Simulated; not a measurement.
Antifluorite Be2C was calculated with r²SCAN-D4 (PAW).

Numerical settings: plane-wave cutoff 560 eV, 14×14×14 k mesh, Fermi–Dirac smearing 0.01 eV, scalar-relativistic PAW data made under PBE.

Pressure at four volumes; x = ln(V/6.674 Å³). One pressure is withheld.

```csv
V (Å³/atom),x,P (GPa)
6.274,-0.0618,?
6.407,-0.0408,9.22
6.674,0.0000,0.04
7.075,0.0583,-10.98
```

Problem. Pass a parabola P(x) through the three rows shown, estimate the bulk modulus and its pressure derivative near zero pressure, and predict the withheld pressure.

Solution. Slopes between the rows: (0.04 − (9.22))/(0.0000 − (-0.0408)) = -225.00 and (-10.98 − (0.04))/(0.0583 − (0.0000)) = -189.02 GPa. Their difference over the span 0.0991 is c = 35.98/0.0991 = 363.1 GPa, so P(x) = 9.22 + (-225.00)(x − (-0.0408)) + 363.1 (x − (-0.0408))(x − (0.0000)). At the middle row B = −dP/dx = −[-225.00 + 363.1 × 0.0408] = 210.2 GPa, and B′ = dB/dP = 2c/B = 3.5. At x = -0.0618 the parabola gives 14.42 GPa; the run gives 14.47 GPa. The Birch–Murnaghan fit to the energies at all volumes has B0 = 209 GPa and B′ = 3.5.
